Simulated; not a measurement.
Consider a 16-atom cell of (Zn,Cd,Mg)Se started in the zinc blende structure, site fractions Zn 0.125, Cd 0.250, Mg 0.625, short-range order -0.18 among the nearest mixed sites (0 is random, a negative value favours unlike neighbours), space group Imm2 at the end, an ordered arrangement that its symmetry holds. Its start:

```
CELL_PARAMETERS angstrom
      0.00000     6.03070     6.03070
      6.03152     0.00019     6.03051
      6.03152     6.03051     0.00019
ATOMIC_POSITIONS crystal
  Cd 0.00228 0.99772 0.99772
  Mg 0.99974 0.99726 0.50297
  Mg 0.99974 0.50297 0.99726
  Zn 0.99845 0.50155 0.50155
  Cd 0.50182 0.99818 0.99818
  Mg 0.50002 0.99726 0.50297
  Mg 0.50002 0.50297 0.99726
  Mg 0.49895 0.50105 0.50105
  Se 0.11840 0.13133 0.13133
  Se 0.12413 0.13843 0.61332
  Se 0.12413 0.61332 0.13843
  Se 0.12160 0.62128 0.62128
  Se 0.61894 0.13133 0.13133
  Se 0.62797 0.12838 0.61569
  Se 0.62797 0.61569 0.12838
  Se 0.63584 0.62128 0.62128
```

The mixing enthalpy is taken against the end members in the zinc blende type (which need not be the stable form of CdSe and MgSe), relaxed in the same cell and mesh.

Levels used, each named beside its values: PBE (plane waves to 420 eV, PAW); HSE06 (plane waves to 420 eV, PAW). Geometries and values that name no level are of the first. Spin–orbit coupling is left out; PBE gaps are too small against experiment. Its k-point mesh 4×4×4, Fermi–Dirac width 0.01 eV. HSE06 ran on meshes of its own (3×3×3); its edges and gaps are taken over the mesh and over extra points off it, mostly where PBE has its edges.

```csv
end member,weight,volume per atom (Å³)
ZnSe,0.125,23.56
CdSe,0.250,29.73
MgSe,0.625,27.00
```

Question: Predict the alloy's volume, bond lengths, mixing enthalpy and gap.

Answer: 
| Quantity | Value |
|---|---|
| volume per atom | 27.18 Å³ |
| Mg–Se bonds (within 1.22 times the sum of covalent radii) | 2.597 Å on average, from 2.575 to 2.621 (20) |
| Cd–Se bonds (within 1.22 times the sum of covalent radii) | 2.661 Å on average, from 2.652 to 2.676 (8) |
| Se–Zn bonds (within 1.22 times the sum of covalent radii) | 2.531 Å on average, from 2.527 to 2.534 (4) |
| mixing enthalpy per site of the mixed sublattice | 20 meV |
| departure of the mean lattice parameter from Vegard's line | under 0.15 %, inside the noise of the relaxations |
| PBE gap over the mesh and listed points off it | 1.62 eV |
| HSE06 gap (3×3×3 mesh) | 2.58 eV |
